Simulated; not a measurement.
**Stackings of CaF2-ML on WTe2**

Shifts are of the upper layer in fractions of its own cell; each row is held in its registry by symmetry or ends near it. The vacuum step is the top level less the bottom one. Sheets (WTe2 trigonal-prismatic (1H), a metastable form; CaF2-ML a predicted or substrate-bound sheet, here free; layers strained to one cell).

All values below come from PBE+D3(BJ) (plane waves to 420 eV, PAW). No spin–orbit coupling; with elements this heavy it can move edges by tenths of an eV. A dipole correction is on.

```tsv
registry and contact	space group	spacing (Å)	energy over the lowest (meV/Å²)	vacuum step (eV)	PBE gap (eV)
antiparallel, no shift; facing atoms over hollows or bridges	P3m1	2.96	1.0	+0.01	1.20
antiparallel, shifted by (1/3,2/3); facing F atop Te	P3m1	3.48	7.0	-0.09	1.20
antiparallel, shifted by (2/3,1/3); facing atoms over hollows or bridges	P3m1	2.94	0.6	+0.11	1.18
parallel, no shift; facing F atop Te	P3m1	3.48	6.9	-0.08	1.20
parallel, shifted by (1/3,2/3); facing atoms over hollows or bridges	P3m1	2.99	1.6	-0.03	1.19
parallel, shifted by (2/3,1/3); facing atoms over hollows or bridges	P3m1	2.92	0.0	+0.15	1.19
```
